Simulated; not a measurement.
(GaAs)6/(InAs)6 zinc blende (001) superlattice on InAs +2.0%, space group P-4m2.

The geometry comes from a PBE relaxation.

```
CELL_PARAMETERS angstrom
      4.46530     0.00000     0.00000
      0.00000     4.46530     0.00000
      0.00000     0.00000    33.81234
ATOMIC_POSITIONS crystal
  Ga 0.00000 0.00000 0.00145
  As 0.50000 0.00000 0.04016
  Ga 0.50000 0.50000 0.07878
  As 0.00000 0.50000 0.11746
  Ga 0.00000 0.00000 0.15609
  As 0.50000 0.00000 0.19473
  Ga 0.50000 0.50000 0.23338
  As 0.00000 0.50000 0.27201
  Ga 0.00000 0.00000 0.31069
  As 0.50000 0.00000 0.34931
  Ga 0.50000 0.50000 0.38801
  As 0.00000 0.50000 0.42640
  In 0.00000 0.00000 0.47121
  As 0.50000 0.00000 0.51588
  In 0.50000 0.50000 0.56058
  As 0.00000 0.50000 0.60529
  In 0.00000 0.00000 0.65001
  As 0.50000 0.00000 0.69473
  In 0.50000 0.50000 0.73946
  As 0.00000 0.50000 0.78418
  In 0.00000 0.00000 0.82889
  As 0.50000 0.00000 0.87359
  In 0.50000 0.50000 0.91825
  As 0.00000 0.50000 0.96307
```

The numbers are results of PBE with spin-orbit coupling (plane waves to 420 eV, PAW), not measurements. PBE gaps are too small against experiment. Its k-point mesh 7×7×1, Fermi–Dirac width 0.01 eV.

**Question.** List the levels next to the gap at Γ of this cell's own (folded) zone, from E_v, the highest valence level found on this k-point mesh, which lies at k = (0, 1/7, 0) and not at Γ (the true band edges may lie between mesh points; bands are labelled valence or conduction by electron count; the table ends after a fixed count of bands, which can cut a degenerate set).

**Answer.** 
```
band  E − E_v (eV)
----  ------------
v8          -0.369
v7          -0.369
v6          -0.348
v5          -0.348
v4          -0.250
v3          -0.250
v2          -0.024
v1          -0.024
c1           0.268
c2           0.268
c3           0.580
c4           0.580
c5           0.618
c6           0.618
c7           0.842
c8           0.842
```

The pair c1, c2 is conduction by electron count only. Its As weight is 0.82, like that of the valence levels (0.79 for v1) and unlike that of c3 (0.54). PBE inverts the band order at Γ in this strained cell, so the spacing from v1 to c1 is not an ordinary semiconductor gap.
